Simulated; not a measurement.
Wall time (energy and forces) at one geometry of coronene (C24H12) on 1 x GB300 with 34 host threads. Gaussian bases, the program's default integral fits, an otherwise idle machine; small jobs can leave threads idle. Runs that failed, didn't converge or took under 1.5 s, and coupled-cluster runs on cards, are not listed; times within a tenth of each other aren't ordered, and start-up weighs on times of seconds. Runs under 10 s are left out here.

```
level/basis         basis functions  runs    time
------------------  ---------------  ----  ------
PBE/def2-TZVPD                  996     1  12.6 s
PBE0/def2-TZVPD                 996     1  18.5 s
r2SCAN/def2-TZVPD               996     1  22.2 s
wB97M-V/def2-TZVPD              996     1  44.8 s
```
